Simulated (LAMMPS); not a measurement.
MD from the crystal across the composition of Cu (fcc) with a share x of Cu sites Zr; each row has its own temperature.

Method: classical MD, pair style eam/fs, file CuZr_mm.eam.fs; code LAMMPS.

```csv
x,volume,state,enthalpy,self-diffusion coefficient of Cu (not corrected for cell size),T (K)
0.1,13.64 ± 0.02 Å³/atom,"slow or partial motion within 30 ps, no clear phase",-3.262 ± 0.001 eV/atom,-,1000
0.25,15.426 ± 0.005 Å³/atom,"slow or partial motion within 30 ps, no clear phase",-3.740 ± 0.001 eV/atom,-,1080
0.36,16.600 ± 0.004 Å³/atom,"slow or partial motion within 30 ps, no clear phase",-4.161 ± 0.002 eV/atom,-,910
0.44,17.569 ± 0.005 Å³/atom,"slow or partial motion within 30 ps, no clear phase",-4.413 ± 0.002 eV/atom,-,910
0.5,18.532 ± 0.005 Å³/atom,liquid,-4.491 ± 0.002 eV/atom,(6.5 ± 0.4) × 10^-6 cm²/s,1220
0.6,19.529 ± 0.006 Å³/atom,"slow or partial motion within 30 ps, no clear phase",-4.902 ± 0.002 eV/atom,-,910
0.75,21.647 ± 0.003 Å³/atom,liquid,-5.1850 ± 0.0003 eV/atom,(1.49 ± 0.05) × 10^-5 cm²/s,1360
0.9,22.9570 ± 0.0008 Å³/atom,"slow or partial motion within 30 ps, no clear phase",-5.6890 ± 0.0004 eV/atom,-,1440
```

Caution (rows 0.1; 0.36; 0.44; 0.6): enthalpy drifts during the constant-pressure average: a transition or slow ageing; fluctuation values are void.

Caution (rows 0.1; 0.25; 0.36; 0.44; 0.6; 0.9): the random arrangement on the fcc lattice is only the start. The cubic boxes ended with unequal edges (30.6, 40.4 and 38.0 Å at x = 0.9), so these volumes and enthalpies aren't those of an fcc solid solution, nor need they belong to an equilibrium phase.

Caution (rows 0.5; 0.75): a run this short can hold a crystal over, or a liquid under, the potential's own melting point, which these runs don't give.

States go by the mean squared displacement: a species diffuses where it passes 1.5 Å², still rises and gives D over 1e-6 cm²/s; a crystal has left its structure where atoms lie 0.35 Å off their sites on average or a cubic box changes its shape by 3 %, or the axial ratios of another lie 8 % off the starting cell's, which the potential's own relaxation can also do.

Errors of D are the spread over four groups of atoms in one short run; a floor of about 5 %, a picked value, is safer.

Errors shown are sampling errors alone.
